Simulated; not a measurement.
Consider PbSe in the rock salt structure (space group Fm-3m, No. 225; a = 6.2178 Å). Axes: x, y, z lie along the cube axes.

Calculations: PBE/PAW, no spin-orbit coupling.

For the base:

```
Item                            Result
-----------------------------  -------
Shortest interatomic distance  3.109 Å
```

Now apply this change: biaxial strain +1.25 %, plane normal [111], relaxed out of plane (Cartesian); in-plane vectors clamped, the third vector and the atoms free.

Predict the new energy relative to the base, shortest interatomic distance and ratio −ε⊥/ε∥.

The energy rises by 2.0 meV/atom; the shortest interatomic distance rises by 0.013 Å (3.109 Å → 3.122 Å); the ratio −ε⊥/ε∥ is 1.02.

Whether these cells are dynamically stable was not tested.
